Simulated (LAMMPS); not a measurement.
MD of Cu (fcc) with 90 % of Cu sites Zr at zero pressure over temperature, 2048 atoms; each row names its start.

All values are model results, not measurements: classical MD, pair style eam/fs, file CuZr_mm.eam.fs, run in LAMMPS.

| T (K), start | state | volume | enthalpy | first peak of g(r), Cu-Zr | coordination number of Cu by Zr | D(Cu) | D(Zr) |
|---|---|---|---|---|---|---|---|
| 300, crystal | crystal; no diffusion seen in 30 ps | 22.6341 ± 0.0007 Å³/atom | -6.0064 ± 0.0001 eV/atom | 3.06 Å, height 6.3 | 11.0 (counted to 3.86 Å) | - | - |
| 1440, crystal | has left the fcc lattice (box now 30.6 × 40.4 × 38.0 Å, atoms over 1 Å off their sites on average); slow or partial motion within 30 ps, no clear phase | 22.9570 ± 0.0008 Å³/atom | -5.6890 ± 0.0004 eV/atom | 2.87 Å, height 3.1 | 12.0 (counted to 4.26 Å) | - | - |
| 1950, melt | liquid | 23.799 ± 0.002 Å³/atom | -5.4236 ± 0.0002 eV/atom | 2.78 Å, height 2.8 | 10.0 (counted to 3.98 Å) | (5.3 ± 0.3) × 10^-5 cm²/s | (4.0 ± 0.1) × 10^-5 cm²/s |
| 2360, melt | liquid | 24.274 ± 0.005 Å³/atom | -5.2879 ± 0.0007 eV/atom | 2.72 Å, height 2.5 | 9.9 (counted to 3.98 Å) | (9.2 ± 0.8) × 10^-5 cm²/s | (7.08 ± 0.06) × 10^-5 cm²/s |
| 2870, melt | liquid | 24.922 ± 0.006 Å³/atom | -5.125 ± 0.001 eV/atom | 2.74 Å, height 2.4 | 9.4 (counted to 3.94 Å) | (1.34 ± 0.04) × 10^-4 cm²/s | (1.10 ± 0.03) × 10^-4 cm²/s |

Caution (rows 300, crystal; 1440, crystal): the random arrangement on the fcc lattice is imposed at the start, and need not be a phase that exists in equilibrium. At 300 K it is held; at 1440 K the lattice gives way, so that row's volume, enthalpy and coordination are not those of the fcc crystal.

Caution (rows 1950, melt; 2360, melt; 2870, melt): a run this short can hold a crystal over, or a liquid under, the potential's own melting point, which these runs don't give.

States go by the mean squared displacement: a species diffuses where it passes 1.5 Å², still rises and gives D over 1e-6 cm²/s; a crystal has left its structure where atoms lie 0.35 Å off their sites on average or a cubic box changes its shape by 3 %, or the axial ratios of another lie 8 % off the starting cell's, which the potential's own relaxation can also do.

Errors of D are the spread over four groups of atoms in one short run; a floor of about 5 %, a picked value, is safer.

Uncertainties are statistical and leave out the potential's own error.
